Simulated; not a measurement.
# ZnS: response to strain

Base system: ZnS in the wurtzite structure (space group P6_3mc, No. 186; a = 3.845 Å, c = 6.306 Å). Axes: x lies along a and z along c of the hexagonal cell.

Strains are applied to the cell and any free atomic positions relax.

Calculations: unnamed code, PBE, PAW, cutoff 420 eV, scalar-relativistic without spin-orbit coupling.

```
uniaxial strain ε_yy (%)  band gap (eV)
------------------------  -------------
0                                  2.08
0.7                                2.04
0.88                                  ?
3.33                               1.90
```

Task: Fit E_g = E₀ + Dε (ε in %) to the rows shown and predict the withheld row.

Result: Least squares on the printed values gives E₀ = 2.08 eV, D = -53.8 meV per % of strain (largest residual 0.00 eV); this predicts 2.03 eV, and the run gives 2.03 eV, in agreement.

Whether these cells are dynamically stable was not tested.
